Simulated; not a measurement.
Start from TiN in the rock salt structure (space group Fm-3m, No. 225; a = 4.233 Å). Axes: x, y, z lie along the cube axes.

The values are results of Kohn–Sham DFT with the r2SCAN functional, run with PAW and 500 eV plane waves, scalar-relativistic without spin-orbit coupling, not measurements.

Now apply this change: an isotropic linear strain of +1.27 %; the atoms relax in the strained cell.

Task: Predict the stress tensor and what it implies for the stiffness.

Result: Stress of the strained cell less that of the base (GPa, compression positive):
```
  -10.3     0.0     0.0
    0.0   -10.3     0.0
    0.0     0.0   -10.3
```

Then B = −ΔP/(ΔV/V₀) with ΔV/V₀ = 0.0386 gives secant stiffness values (nonlinear terms included at this strain): B ≈ 268 GPa.

As a check, the harmonic strain energy −½ V₀ Δσ:ε is 12 meV/atom; the computed energy rise is 12 meV/atom.

No phonon test of stability was made. All final runs are without spin polarisation. An odd electron count without spin: TiN.
